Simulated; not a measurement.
Terminations of the (111) face of fluorite-type NiSi2 against the chemical potential of Ni. Δμ(Ni) runs from -1.06 eV (Si-rich) to 0 (Ni-rich), a span set by the bulk's formation energy alone: competing silicides such as NiSi and Ni2Si are left out, and they make NiSi2 unstable towards the Ni-rich end; reservoirs: fcc Ni, ferromagnetic, silicon. Values are surface energies in J/m², without vibrational terms. Labels give the top and bottom planes; other terminations than these are not in the comparison.

Calculation: PBE (plane waves to 420 eV, PAW).

```json
[
 {"Δμ(Ni) (eV)": "-1.06", "Si / Si (stoichiometric)": "1.00", "Si / Si (excess 2 Si)": "1.38"},
 {"Δμ(Ni) (eV)": "-0.85", "Si / Si (stoichiometric)": "1.00", "Si / Si (excess 2 Si)": "1.51"},
 {"Δμ(Ni) (eV)": "-0.64", "Si / Si (stoichiometric)": "1.00", "Si / Si (excess 2 Si)": "1.65"},
 {"Δμ(Ni) (eV)": "-0.42", "Si / Si (stoichiometric)": "1.00", "Si / Si (excess 2 Si)": "1.78"},
 {"Δμ(Ni) (eV)": "-0.21", "Si / Si (stoichiometric)": "1.00", "Si / Si (excess 2 Si)": "1.91"},
 {"Δμ(Ni) (eV)": "0.00", "Si / Si (stoichiometric)": "1.00", "Si / Si (excess 2 Si)": "2.04"}
]
```
